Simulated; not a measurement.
Structures of equal composition on the (111)A surface of 3C silicon carbide (Si plane on top): 2x2 Si adatom at H3; 2x2 Si adatom at T1; 2x2 Si adatom at T4. The slabs share one bottom face, and each structure is named by its start. These are constructed structures in small cells; real faces may alloy, dewet or reconstruct in larger ones, and not all known structures of the face are among them. Slabs of about 10 Å with all that they carry, Fermi-Dirac smearing of 0.025 eV. Bottom of the slabs: H caps. Relaxed from the named starts with such symmetry as they have, on meshes of like density; energies extrapolated to zero smearing; no spin-orbit coupling, no U. Spin-polarised runs, if any, are marked in brackets, and their order is one that fits the cell; the others ran without spin. Where a second, spin-polarised start was run, the lower counts.

Host crystal: 3C silicon carbide, with a band gap (PBE, scalar-relativistic without spin-orbit coupling).

These are PBE (plane waves to 420 eV, PAW) values and carry that method's errors.

Order them by energy per 1x1 cell (lowest first) at the level PBE.

2x2 Si adatom at H3 (0.000 eV), 2x2 Si adatom at T4 (0.030 eV), 2x2 Si adatom at T1 (0.603 eV)
